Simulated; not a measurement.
## Converging the SCF threshold: CdF₂ (I4mm, 3 atoms in the cell)

```
CELL_PARAMETERS angstrom
      0.00000     2.68691     2.68691
      2.68691     0.00000     2.68691
      2.68691     2.68691     0.00000
ATOMIC_POSITIONS crystal
  Cd 0.00930 0.00930 0.99070
  F  0.25000 0.25000 0.25000
  F  0.75000 0.75000 0.75000
```

Level of theory: PBEsol, PAW files made with PBE (plane waves).

Base settings: basis.ecutwfc = 420 eV; kpoints.mp_grid.grid = 8 8 8; hamiltonian.xc = pbesol; hamiltonian.pseudopotentials = {kind: paw} (the program's default PAW files); scf.occupations.method = fermi_dirac; scf.occupations.width = 0.02 eV.

The mesh stays at the base's, so the ladder's end is converged at best in this setting alone.

Only quantities that move along the ladder and can be compared are tabulated.

The count of work is k-points × plane waves × bands × iterations; it is no time. 

The starting cell has typed, rounded lattice constants, without a prior relaxation at this level. Its lattice was rescaled by up to half a per cent. One atom was moved a little off its site on purpose.

```tsv
scf.convergence.dr2_threshold	gap on the mesh (eV)	count of work / last
0.1 eV	2.928	0.33
0.01 eV	2.928	0.33
0.001 eV	2.953	0.50
0.0001 eV	2.953	0.50
1e-05 eV	2.957	0.58
1e-06 eV	2.958	0.67
1e-07 eV	2.958	0.67
1e-08 eV	2.959	0.75
1e-10 eV	2.959	0.83
1e-12 eV	2.959	1.0
```

Coarsest scf.convergence.dr2_threshold that holds the gap on the mesh within 0.02 eV of the last step, with all finer ones: 0.001 eV; the step before is off by 0.030 eV.

Keys are those of the program.
